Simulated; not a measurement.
Spinel ZnAl2O4 was calculated with PBEsol (plane waves, PAW).

Run with plane-wave cutoff 520 eV, 6×6×6 k mesh, scalar-relativistic PAW data made under PBE.

Cell (relaxed at this level):

```cif
data_Al16O32Zn8
_chemical_formula_sum 'Al16 Zn8 O32'
_space_group_name_H-M_alt 'Fd-3m :1'
_space_group_IT_number 227
_space_group_name_Hall 'F 4d 2 3 -1d'
_cell_length_a 8.09098
_cell_length_b 8.09098
_cell_length_c 8.09098
_cell_angle_alpha 90.000
_cell_angle_beta 90.000
_cell_angle_gamma 90.000
loop_
_atom_site_label
_atom_site_type_symbol
_atom_site_symmetry_multiplicity
_atom_site_Wyckoff_symbol
_atom_site_fract_x
_atom_site_fract_y
_atom_site_fract_z
_atom_site_occupancy
Al1 Al 16 d 0.62500 0.62500 0.62500 1
Zn1 Zn 8 a 0.00000 0.00000 0.00000 1
O1 O 32 e 0.38890 0.38890 0.38890 1
```
(The calculation used a cell of 14 atoms; values per cell refer to that cell.)

Q: What does this level give for the Voigt–Reuss–Hill shear modulus (Hill average), elastic constant C44, Young modulus, elastic constant C12, Voigt–Reuss–Hill bulk modulus and elastic constant C11?

A: 
Voigt–Reuss–Hill shear modulus (Hill average): 104 GPa
elastic constant C44: 139 GPa
Young modulus: 265 GPa
elastic constant C12: 158 GPa
Voigt–Reuss–Hill bulk modulus: 202 GPa
elastic constant C11: 291 GPa

Elastic constants are with the ions relaxed.

Static lattice: no zero-point or thermal effects.
